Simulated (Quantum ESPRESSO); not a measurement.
Worked example: self-consistent single point of MgAl3 (P6_3/mmc, 8 atoms in the cell) in Quantum ESPRESSO.

Computed with LDA (PZ), GBRV 1.5 ultrasoft (LDA) pseudopotentials (plane waves; Quantum ESPRESSO).

```
CELL_PARAMETERS angstrom
      5.84873     0.00000     0.00000
     -2.92436     5.06515     0.00000
      0.00000     0.00000     4.66629
ATOMIC_POSITIONS crystal
  Mg 0.33333 0.66667 0.75000
  Mg 0.66667 0.33333 0.25000
  Al 0.32237 0.16118 0.75000
  Al 0.67763 0.83881 0.25000
  Al 0.16118 0.32237 0.25000
  Al 0.83881 0.67763 0.75000
  Al 0.83881 0.16118 0.75000
  Al 0.16118 0.83881 0.25000
```

Reference input (self-consistent single point, DFT, LDA (PZ), plane waves, GBRV 1.5 ultrasoft (LDA) pseudopotentials): ecutwfc = 40 Ry; ecutrho = 200 Ry; occupations = smearing; smearing = cold; degauss = 0.019992 Ry; potentials = {Mg: mg_lda_v1.4.uspp.F.UPF, Al: al_lda_v1.uspp.F.UPF}; K_POINTS = automatic 5 5 6 0 0 0; conv_thr = 1e-09 Ry. This run's input differs from it in these lines:

```diff
@@ -18,3 +18,3 @@
  smearing = 'cold'
- degauss = 0.019992
+ degauss = 0.058799
 /
```

Output, abridged:

```
     Self-consistent Calculation

     iteration #  1     ecut=    40.00 Ry     beta= 0.70

     Threshold (ethr) on eigenvalues was too large:
     Diagonalizing with lowered threshold

     total energy              =    -289.91388469 Ry
     estimated scf accuracy    <       0.22783405 Ry

     iteration #  2     ecut=    40.00 Ry     beta= 0.70

     total energy              =    -289.95278535 Ry
     estimated scf accuracy    <       0.09856130 Ry

     iteration #  3     ecut=    40.00 Ry     beta= 0.70

     total energy              =    -289.97766948 Ry
     estimated scf accuracy    <       0.01270976 Ry

   [... 4 blocks of this kind left out ...]

     iteration #  8     ecut=    40.00 Ry     beta= 0.70

     total energy              =    -289.97994764 Ry
     estimated scf accuracy    <          3.7E-09 Ry

     iteration #  9     ecut=    40.00 Ry     beta= 0.70
     End of self-consistent calculation

     the Fermi energy is     7.3210 ev

!    total energy              =    -289.97994764 Ry
     estimated scf accuracy    <          2.7E-12 Ry
     smearing contrib. (-TS)   =       0.00077599 Ry
     internal energy E=F+TS    =    -289.98072363 Ry

     convergence has been achieved in   9 iterations

     Forces acting on atoms (cartesian axes, Ry/au):

     atom    1 type  1   force =     0.00000000    0.00000000    0.00000000
     atom    2 type  1   force =    -0.00000000    0.00000000   -0.00000000
     atom    3 type  2   force =    -0.00013308   -0.00007683    0.00000000
     atom    4 type  2   force =     0.00013308    0.00007683    0.00000000
     atom    5 type  2   force =    -0.00000000   -0.00015367    0.00000000
   [... lines left out ...]

     Total force =     0.000376     Total SCF correction =     0.000000

          total   stress  (Ry/bohr**3)                   (kbar)     P=       -7.98
  -0.00012249   0.00000000   0.00000000          -18.02        0.00        0.00
   0.00000000  -0.00012249  -0.00000000            0.00      -18.02       -0.00
   0.00000000  -0.00000000   0.00008229            0.00       -0.00       12.11

   JOB DONE.
```

The run converged in 9 iterations. Against the reference run the free energy hardly moves (within 1 meV/atom), the pressure stays near -0.80 GPa while the zz stress (positive for compression) goes from 1.71 to 1.21 GPa and the largest force goes from 0.094 to 0.004 eV/Å. Both runs use the same coarse 5 × 5 × 6 mesh, so these changes can include k-point sampling error, which is larger at narrow smearing in a metal; the smaller force doesn't show that the wider smearing is more accurate.

The starting cell comes from a database of computed structures (which also holds hypothetical and non-ambient phases and stackings), without a prior relaxation at this level.

Cost on one core of a shared machine: roughly 40 s.
